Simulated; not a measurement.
AgGaS2 (I-42d, No. 122, 8 atoms in the cell; start mp-556916), treated with HSE06 (plane waves, PAW).

Settings: plane-wave cutoff 460 eV, 4×4×4 k mesh, Fermi–Dirac smearing 0.01 eV, no spin polarisation, scalar-relativistic PAW data made under PBE.

Cell (relaxed with PBEsol):

```
AgGaS2
1.0
    3.99626    -3.99647    -0.03185
    3.99626     3.99647    -0.03185
   -3.95436     0.00000     5.28151
Ga Ag S
2 2 4
Cartesian
  3.92756  -0.99922   0.00158
  1.95039   0.99922   2.64233
  3.92768   2.99729   0.00136
  1.95050  -2.99729   2.64211
  2.06666  -0.87221   1.32890
  0.08948   0.87221   3.96965
  3.83231   1.12588   3.93978
  5.80949  -1.12588   1.29902
```

Task: Estimate the band gap that the calculation returns.

Result: 
band gap: 2.18 eV (on the SCF k mesh)

Note: cell and atoms aren't relaxed at this level (largest force component 0.27 eV/Å, pressure 2.4 GPa).

Spin–orbit coupling is not included.

Static lattice: no zero-point or thermal effects.

Cost on a shared machine: very roughly 5 core-minutes.

A start named mp-… is a Materials Project structure, which need not be a measured phase.

The program is an electronic-structure code.
